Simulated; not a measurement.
C, pressure series

Consider C in the diamond structure (space group Fd-3m, No. 227).

```xyz
2
Lattice="0.0000 1.7858 1.7858 1.7858 0.0000 1.7858 1.7858 1.7858 0.0000" Properties=species:S:1:pos:R:3 pbc="T T T"
C      1.7858     1.7858     1.7858
C      2.6787     2.6787     2.6787
```

Cell and atoms are relaxed at each pressure.

Levels (PAW, earlier PAW set): PBE (420 eV, no SOC); r2SCAN (500 eV, without spin-orbit coupling).

The base cell above is that of PBE; each level relaxes its own structures.

| case | band gap, PBE | band gap, r2SCAN |
|---|---|---|
| pressure −2 GPa | 4.12 eV | ? |
| pressure −1 GPa | 4.12 eV | 4.36 eV |
| pressure 0.3 GPa | 4.13 eV | 4.36 eV |
| pressure 0.7 GPa | 4.13 eV | 4.37 eV |
| pressure 1.5 GPa | 4.14 eV | 4.37 eV |
| pressure 3 GPa | 4.14 eV | ? |
| pressure 5 GPa | 4.15 eV | ? |
| pressure 7.5 GPa | 4.17 eV | ? |
| pressure 10 GPa | 4.18 eV | 4.41 eV |

**Question.** Complete the table.

**Answer.** 
- pressure −2 GPa, band gap, r2SCAN: 4.35 eV
- pressure 3 GPa, band gap, r2SCAN: 4.38 eV
- pressure 5 GPa, band gap, r2SCAN: 4.39 eV
- pressure 7.5 GPa, band gap, r2SCAN: 4.40 eV

PBE lies below r2SCAN in every row, by 0.23 eV to 0.23 eV. Near ties aside, they put the cases in the same order.

Load acts through the strain it causes; cell and atoms are relaxed under it. No phonon test of stability was made. No other phases were tried under pressure.
